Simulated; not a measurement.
The parent structure is BeBr2 (space group Ibam, No. 72; a = 5.873 Å, b = 10.800 Å, c = 5.515 Å; made of chains).

Now apply this change: the cell is scaled by 0.9831 in all directions; the atoms relax in the strained cell.

Levels (PAW): PBEsol (420 eV, no spin-orbit coupling); r2SCAN (500 eV, spin-orbit coupling left out).

The geometry is relaxed with PBEsol.

```
Quantity                      Result
--------------------------  --------
PBEsol smallest direct gap   5.45 eV
PBEsol pressure             0.35 GPa
PBEsol band gap              5.20 eV
```

Task: What does r2SCAN give at this geometry for the smallest direct gap, pressure and band gap?

Result: The smallest direct gap rises by 0.87 eV (5.45 eV → 6.32 eV); the pressure increases by 0.51 GPa (0.35 GPa → 0.86 GPa); the band gap increases by 0.86 eV (5.20 eV → 6.06 eV).

Single points use the geometry relaxed with PBEsol. Their cutoffs differ, which shifts pressures a little. Stability against distortions was not tested. No dispersion term is included in the PBEsol runs.
